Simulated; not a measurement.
BN: tensor shear ε_xz = +0.33 %

The reference is BN (space group P6_3/mmc, No. 194; a = 2.506 Å, c = 6.615 Å; layered, stacked along the Cartesian z axis). Axes: x lies along a and z along c of the hexagonal cell.

Now apply this change: tensor shear ε_xz = +0.33 % (engineering shear γ = 0.0066); the atoms relax in the strained cell.

Method: PBE-D3(BJ) (PAW; 420 eV plane waves; without spin-orbit coupling). Settings: 15×15×5 k-points, 0.05 eV Fermi–Dirac smearing.

```csv
quantity,base,changed,shift
volume per atom,9.00 Å³,9.00 Å³,0.00 Å³
space group,P6_3/mmc (No. 194),C2/c (No. 15),–
shortest interatomic distance,144.7 pm,144.7 pm,0.0 pm
energy relative to the base (free energy F),0 meV/atom,0.0 meV/atom,0.0 meV/atom
"pressure (mean of the normal stresses, compression positive)",0.00 GPa,-0.01 GPa,-0.002 GPa
band gap,4.24 eV,4.24 eV,0.00 eV
gap character,–,"indirect, k = (0.267, 1/3, 0) in the run's primitive reciprocal basis → V₂",–
smallest direct gap,4.64 eV,4.64 eV,0.00 eV
"valley order (the lowest conduction-band minima on the path, energy above the VBM, named in the base's zone)",–,"M (1/2, 1/2, 0) 4.24 eV; M (0, 1/2, 0) 4.24 eV; L (1/2, 1/2, 1/2) 4.68 eV; Γ 5.25 eV",–
"stress (xx, yy, zz, yz, xz, xy; compression positive)",–,"(-0.01, 0.00, -0.01, 0.00, -0.03, 0.00) GPa",–
```

Cost of the whole job for the changed cell (relaxation, final SCF and bands): roughly 20 core-seconds.

No phonon test of stability was made. k-point labels follow each cell's own Brillouin zone.
